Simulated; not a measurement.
(Ga,In)As: GaInAs2

A 32-atom cell of (Ga,In)As started in the zinc blende structure, site fractions Ga 0.500, In 0.500, short-range order 0.00 in the first shell of the mixed sites (0 is random, a negative value favours unlike neighbours), space group C2 at the end.

The mixing enthalpy is taken against the end members in the zinc blende type, relaxed in the same cell and mesh.

The numbers are results of PBE (plane waves to 420 eV, PAW), not measurements. No spin–orbit coupling; PBE gaps are too small against experiment. Its k-point mesh 3×3×3, Fermi–Dirac width 0.01 eV.

- volume per atom = 26.53 Å³
- As–Ga bonds = 2.511 Å on average, from 2.479 to 2.549 (32)
- As–In bonds = 2.660 Å on average, from 2.631 to 2.693 (32)
- mixing enthalpy per site of the mixed sublattice = 28 meV
- departure of the mean lattice parameter from Vegard's line = under 0.15 %, inside the noise of the relaxations
- PBE gap over the mesh and listed points off it = closed or nearly so

```
CELL_PARAMETERS angstrom
     -5.96482     5.96740     5.96445
      5.96482    -5.96563     5.96268
      5.96482     5.96563    -5.96268
ATOMIC_POSITIONS crystal
  Ga 0.00000 0.25206 0.75206
  Ga 0.99205 0.49389 0.49836
  In 0.00000 0.75073 0.25073
  Ga 0.24987 0.99957 0.75821
  Ga 0.00795 0.00631 0.00184
  In 0.24173 0.24563 0.49630
  In 0.24179 0.49172 0.24129
  In 0.50000 0.75829 0.75829
  Ga 0.24813 0.75404 0.99345
  In 0.50403 0.00375 0.50034
  Ga 0.50000 0.23992 0.23992
  In 0.75821 0.49951 0.74994
  In 0.49597 0.49631 0.99972
  In 0.75827 0.75457 0.50390
  Ga 0.75013 0.00834 0.24970
  Ga 0.75187 0.24532 0.00591
  As 0.23669 0.50380 0.98627
  As 0.23263 0.74656 0.74470
  As 0.25160 0.00008 0.51714
  As 0.50157 0.23699 0.99791
  As 0.25577 0.23879 0.24031
  As 0.50153 0.50008 0.74823
  As 0.49847 0.74670 0.49855
  As 0.76737 0.01207 0.01393
  As 0.49843 0.99634 0.23542
  As 0.76331 0.24957 0.76710
  As 0.74423 0.48455 0.48303
  As 0.01324 0.76516 0.00132
  As 0.74840 0.76553 0.24848
  As 0.01426 0.01598 0.76401
  As 0.98574 0.24975 0.50172
  As 0.98676 0.48807 0.25192
```
